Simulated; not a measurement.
# AuAl2: energy against strain

AuAl2 (fluorite, Fm-3m, 18.555 Å³/atom at rest) under an equal strain ε in the (001) plane with the normal axis free, as in a coherent film. PBE in a plane-wave DFT program (PAW, default set), 420 eV, 17×17×17 Γ-centred mesh, Fermi-Dirac smearing 0.10 eV; ions are relaxed within the symmetry of each cell.

Here s stands for strain and y for E less E0.

```
strain (%)  E less E0 (meV/atom)
----------  --------------------
-3.00                          ?
-1.50                       2.98
-1.00                       1.33
-0.50                       0.33
0.00                        0.00
0.50                        0.36
1.00                        1.41
1.50                        3.15
```

Fit y of the 7 rows that show it with a parabola. Least squares gives y = 0.005 + 0.0500·s + 1.3610·s². Residuals (row less fit): -0.012, 0.014, 0.010, -0.005, -0.010, -0.006, 0.008; standard error 0.013 (degrees of freedom: 4). Twice the quadratic coefficient over the volume, 2 × 1.3610 meV × 10⁴ × 0.1602 / 18.555 Å³, is twice the biaxial elastic modulus of this plane = 235 ± 1.0 GPa.

### Question
What does the fit predict for y at s = -3.00, and how far is the calculated value from it?

### Answer
y = 0.005 + 0.0500 × (-3.0) + 1.3610 × (-3.0)² = 12.104 meV/atom. The calculation gives 11.67 meV/atom, 0.434 meV/atom below the prediction (3.7 % of the range of y in the table). The row lies outside the fitted rows, so this is an extrapolation. From the scatter of the fitted rows alone, a prediction at this place has a standard error of 0.049 meV/atom, so the miss is 8.9 times that.

One order more, fitted to all 13 runs of the series, follows each within 0.02, so the miss is the next term of a smooth law. In a metal these values are sensitive to mesh and smearing; energies are taken to zero smearing, stresses follow the free energy. Rows are the converged runs of the series near zero and its far end; series whose fitted rows scatter by over a few per cent of the range, as at a crossing or softening among them, aren't shown in this form. Most that stay on the fit to the last digits aren't either.
